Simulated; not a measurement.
Start of a relaxation of a one-dimensional CsCl body, 2 atoms a period:

```
CELL_PARAMETERS angstrom
     11.00000     0.00000     0.00000
      0.00000    11.00000     0.00000
      0.00000     0.00000     6.26400
ATOMIC_POSITIONS crystal
  Cs 0.50000 0.50000 0.00000
  Cl 0.50000 0.50000 0.50000
```

These are PBE (plane waves to 420 eV, PAW) values and carry that method's errors. Mesh 1×1×48. No spin polarisation. One-dimensional cell, images about 11 Å apart. A hypothetical model. Fermi–Dirac width 0.02 eV. The period is free; symmetry keeps the atoms in a straight, evenly spaced chain, so buckling and pairing are not tested.

Question: What does it relax into, and how much energy is released?

Answer: The free energy falls by 0.007 eV a period.

```
CELL_PARAMETERS angstrom
     11.00000     0.00000     0.00000
      0.00000    11.00000     0.00000
      0.00000     0.00000     6.36774
ATOMIC_POSITIONS crystal
  Cs 0.50000 0.50000 0.00000
  Cl 0.50000 0.50000 0.50000
```
